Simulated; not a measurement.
Start from GeS in the GeS type structure (space group Pnma, No. 62; layered, stacked along the Cartesian x axis).

```
GeS
1.0
   10.09656     0.00000     0.00000
    0.00000     3.64420     0.00000
    0.00000     0.00000     4.01941
Ge S
4 4
Direct
  0.11654   0.25000   0.11182
  0.38346   0.75000   0.61182
  0.88346   0.75000   0.88818
  0.61654   0.25000   0.38818
  0.85427   0.25000   0.49156
  0.64573   0.75000   0.99156
  0.14573   0.75000   0.50844
  0.35427   0.25000   0.00844
```

Cartesian axes are those of the cell as printed.

The values are results of PBEsol-D3(BJ), no SOC, not measurements.

It is then changed as follows: the cell is stretched by 4.84 % along x with no lateral relaxation, atoms relaxed at fixed cell.

Problem. Predict the stress tensor and what it implies for the stiffness.

Solution. Stress of the strained cell less that of the base (GPa, compression positive):
```
  -3.33    0.00    0.00
   0.00   -0.03    0.00
   0.00    0.00   -0.07
```

Then −Δσ_ii/ε with ε = 0.0484 gives secant stiffness values (nonlinear terms included at this strain): C11 ≈ 69 GPa.

As a check, the harmonic strain energy −½ V₀ Δσ:ε is 9.3 meV/atom; the computed energy rise is 11 meV/atom.

Stability against distortions was not tested. The D3 term's C6 switches between coordination references near this geometry, which can add small steps to energies.
